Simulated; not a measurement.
Take PbO2 in the rutile structure (space group P4_2/mnm, No. 136; a = 4.998 Å, c = 3.412 Å) as the base. Axes: x, y, z lie along a, b, c of the conventional cell.

Perturbation: biaxial strain +2.04 %, plane normal [001], relaxed out of plane (Cartesian); in-plane vectors clamped, the third vector and the atoms free.

Levels (PAW): PBEsol (420 eV, scalar-relativistic without spin-orbit coupling); PBEsol+SOC (420 eV, noncollinear with spin-orbit coupling).

The geometry is relaxed with PBEsol.

- PBEsol pressure = -1.9 GPa

With PBEsol+SOC at the same geometry, the pressure shrinks by 0.4 GPa (-1.9 GPa → -2.3 GPa).

Single points use the geometry relaxed with PBEsol. The mesh was chosen for an insulator and is coarse for the gapless case. Differences between runs with and without spin-orbit coupling are approximate. No phonon test of stability was made. The runs without spin-orbit coupling are not spin-polarised.
